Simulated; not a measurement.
## Pressure series in MoS2

Consider MoS2 in the 2H-MoS2 type structure (space group P6_3/mmc, No. 194; a = 3.1090 Å, c = 11.7086 Å; layered, stacked along the Cartesian z axis).

Cell and atoms are relaxed at each pressure.

The values are results of PBEsol-D3(BJ) (PAW, scalar-relativistic without spin-orbit coupling), earlier PAW set, not measurements.

Candidates:
(a) pressure 15 GPa
(b) pressure 50 GPa
(c) pressure −1 GPa

For the base:

```
Property   Result
---------  ------
c/a ratio   3.766
```

### Question
Order them by c/a ratio, highest first.

### Answer
(c) pressure −1 GPa (3.794), (a) pressure 15 GPa (3.641), (b) pressure 50 GPa (3.633)

The mesh was chosen for an insulator and is coarse for the gapless case. Load acts through the strain it causes; cell and atoms are relaxed under it. Stability against distortions was not tested. No other phases were tried under pressure. The final runs are not spin-polarised.
